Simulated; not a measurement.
## Li: energy against strain

Li (bcc, Im-3m, 20.252 Å³/atom at rest) under an equal strain ε in the (001) plane with the normal axis free, as in a coherent film. PBEsol in a plane-wave DFT program (PAW, default set), 420 eV, 27×27×27 Γ-centred mesh, Fermi-Dirac smearing 0.10 eV; ions are relaxed within the symmetry of each cell.

Here s stands for strain and y for E less E0.

| strain (%) | E less E0 (meV/atom) |
|---|---|
| -1.50 | 0.08 |
| -1.00 | 0.03 |
| -0.50 | 0.01 |
| 0.00 | 0.00 |
| 0.50 | 0.01 |
| 1.00 | 0.05 |
| 1.50 | 0.12 |
| 3.00 | ? |

### Question
Using a parabola, estimate the missing y at s = 3.00 from the other rows, showing the fit.

### Answer
Least squares gives y = -0.002 + 0.0114·s + 0.0448·s². Residuals (row less fit): -0.002, -0.001, 0.007, 0.002, -0.005, -0.004, 0.004; standard error 0.005 (degrees of freedom: 4). Twice the quadratic coefficient over the volume, 2 × 0.0448 meV × 10⁴ × 0.1602 / 20.252 Å³, is twice the biaxial elastic modulus of this plane = 7.1 ± 0.4 GPa. At the withheld row, y = -0.002 + 0.0114 × 3.0 + 0.0448 × 3.0² = 0.435 meV/atom. The calculation gives 0.72 meV/atom, 0.285 meV/atom above the prediction (39.6 % of the range of y in the table). The row lies outside the fitted rows, so this is an extrapolation. The fitted rows scatter only by rounding.

One order more, fitted to all 13 runs of the series, follows each within 0.01, so the miss is the next term of a smooth law. In a metal these values are sensitive to mesh and smearing; energies are taken to zero smearing, stresses follow the free energy. Rows are the converged runs of the series near zero and its far end; series whose fitted rows scatter by over a few per cent of the range, as at a crossing or softening among them, aren't shown in this form. Most that stay on the fit to the last digits aren't either.
